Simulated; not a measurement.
**Ge: response to strain**

Consider Ge in the diamond structure (space group Fd-3m, No. 227; a = 5.762 Å). Axes: x, y, z lie along the cube axes.

Strains are applied to the cell and any free atomic positions relax; under biaxial strain the out-of-plane vector relaxes too.

Method: PBE (PAW; 420 eV plane waves; no spin-orbit coupling), earlier PAW set.

Notes on the quantities. pressure: mean of the normal stresses, compression positive.

| variant | pressure | shortest interatomic distance |
|---|---|---|
| base | 0.0 GPa | 2.495 Å |
| biaxial strain +1.04 %, plane normal [001], relaxed out of plane | -0.8 GPa | 2.506 Å |
| biaxial strain +1.53 %, plane normal [001], relaxed out of plane | -1.1 GPa | 2.512 Å |
| biaxial strain +2.58 %, plane normal [001], relaxed out of plane | -1.7 GPa | 2.523 Å |
| biaxial strain +0.76 %, plane normal [110], relaxed out of plane | -0.7 GPa | 2.501 Å |
| biaxial strain +3.67 %, plane normal [110], relaxed out of plane | -2.9 GPa | 2.524 Å |
| biaxial strain −2.08 %, plane normal [111], relaxed out of plane | 2.2 GPa | 2.460 Å |
| isotropic strain −0.27 % | 0.5 GPa | 2.488 Å |
| uniaxial strain ε_xx = +4.28 % | -2.2 GPa | 2.531 Å |
| uniaxial strain ε_yy = −3.65 % | 2.4 GPa | 2.465 Å |

A biaxial case was relaxed in a doubled cell and then solved in the primitive one. Stability against distortions was not tested.
